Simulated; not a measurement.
The reference is KTaO$_{3}$ in the cubic perovskite structure (space group Pm-3m, No. 221; a = 3.952 Å).

Level of theory: LDA/PAW, no SOC.

Before the change:

| Item | Value |
|---|---|
| Smallest direct gap | 2.73 eV |
| Width of the top valence band | 1.09 eV |
| Pressure | -0.01 GPa |

Modification: the cell is scaled by 1.0060 in all directions; the atoms relax in the strained cell.

**Question.** What does the calculation give for the smallest direct gap after the change?

**Answer.** The smallest direct gap drops by 0.025 eV, from 2.73 eV to 2.70 eV.

**Question.** How does this affect the width of the top valence band?

**Answer.** The top valence band narrows slightly, from 1.09 eV to 1.07 eV.

**Question.** What does the calculation give for the pressure after the change?

**Answer.** The pressure falls by 3.76 GPa to -3.77 GPa: the stretched cell is under tension.

**Question.** The fundamental gap is indirect, from R to Γ. Estimate its mean deformation potential ΔEg/Δln V over this strain.

**Answer.** The indirect gap falls from 2.13 eV to 2.09 eV, so its mean deformation potential ΔEg/Δln V comes out as -2.1 eV.

Spin-orbit coupling, missing from the scalar runs, can matter with Ta. Gaps are read on the SCF mesh and a high-symmetry path. Whether these cells are dynamically stable was not tested.
